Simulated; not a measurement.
Consider Cd in the hcp (Mg type) structure (space group P6_3/mmc, No. 194; a = 3.029 Å, c = 5.759 Å; relaxed with 0.1 eV smearing). Axes: x lies along a and z along c of the hexagonal cell.

All numbers come from PBE/PAW, without spin-orbit coupling.

Strains are applied to the cell and any free atomic positions relax.

One change was made to it. Results:

```json
[
 {"quantity": "energy relative to the base (free energy F)", "base": "0 meV/atom", "after": "+4.0 meV/atom"},
 {"quantity": "pressure (mean of the normal stresses, compression positive)", "base": "0.0 GPa", "after": "1.5 GPa"},
 {"quantity": "shortest interatomic distance", "base": "3.029 Å", "after": "2.954 Å"}
]
```

**Question.** Which change produced these results?
A. uniaxial strain ε_xx = −1.00 %
B. uniaxial strain ε_xx = +2.50 %
C. uniaxial strain ε_xx = −2.50 %

**Answer.** C, uniaxial strain ε_xx = −2.50 %. For comparison, the pressure in the other runs: uniaxial strain ε_xx = −1.00 % gives 0.5 GPa; uniaxial strain ε_xx = +2.50 % gives -1.0 GPa.

Whether these cells are dynamically stable was not tested.
